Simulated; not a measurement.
**Band gap of SiF₄ (I-43m, No. 217, 5 atoms in the cell) at several levels of theory**

No measured value is used here.

```csv
level (code),value (eV),cell (Å³/atom)
LDA,7.70 (indirect),16.26
PBE,7.96 (indirect),16.26
PBEsol,7.96 (indirect),16.26
RPBE,7.76 (indirect),23.29
PBEsol-D3(BJ),7.85 (indirect),15.98
r²SCAN,8.92 (indirect),16.26
r²SCAN+rVV10,8.80 (indirect),14.41
B3LYP (VWN-RPA form),10.41 (indirect),16.26
HSE06,10.29 (indirect),16.26
r²SCAN0,11.68 (indirect),16.26
G0W0@PBEsol,13.68 (indirect),16.26
```

Computed values are for a static lattice.  RPBE, PBEsol-D3(BJ), r²SCAN+rVV10: the relaxation could not lower the start's symmetry, so the cell can be a saddle point above a distorted one. G0W0@PBEsol: a quasiparticle level at a band edge is in doubt. Values are at the measured cell; RPBE at the level's own relaxed cell; PBEsol-D3(BJ) at the level's own relaxed cell; r²SCAN+rVV10 at the level's own relaxed cell. Cutoffs and k meshes differ between the levels. The program's density-functional and Hartree–Fock values are scalar-relativistic unless marked +SOC, with PAW data made under PBE.

The program is a quantum-chemistry and plane-wave code.
